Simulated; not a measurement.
Start from LaCuSeO (space group P4/nmm, No. 129; a = 4.0162 Å, c = 8.6367 Å). Axes: x, y, z lie along a, b, c of the conventional cell.

The change: uniaxial strain ε_xx = −0.87 %, all other strain components held at zero; the atoms relax in the strained cell.

Levels (PAW): PBEsol (420 eV, no spin-orbit coupling); PBEsol+SOC (420 eV, spin-orbit coupling included).

The geometry is relaxed with PBEsol.

| Item | Value |
|---|---|
| PBEsol valence-band top at Γ | 0.00, -0.04, -0.61 eV |
| PBEsol hole mass | 0.22 mₑ along x, 2.0 mₑ along y, 1.5 mₑ along z (at Γ) |
| PBEsol gap character | direct at Γ |
| PBEsol band gap | 1.39 eV |

Question: What does PBEsol+SOC give at this geometry for the valence-band top at Γ, hole mass, gap character and band gap?

Answer: The valence-band top at Γ (three highest Kramers pairs, from the VBM) becomes 0.00, -0.13, -0.68 eV (PBEsol: 0.00, -0.04, -0.61 eV); the hole mass changes from 0.22 mₑ along x, 2.0 mₑ along y, 1.5 mₑ along z (at Γ) to 0.30 mₑ along x, 0.46 mₑ along y, 1.5 mₑ along z (at Γ); the gap character is still direct at Γ; the band gap shrinks by 0.05 eV, from 1.39 eV to 1.34 eV.

Single points use the geometry relaxed with PBEsol. The spin-orbit shifts are approximate. Masses are band curvatures over ±0.01 Å⁻¹ around the edge. Stability against distortions was not tested. No Hubbard U is applied. The runs without spin-orbit coupling are not spin-polarised. Labels are those of the standard path for the cell's own space group.
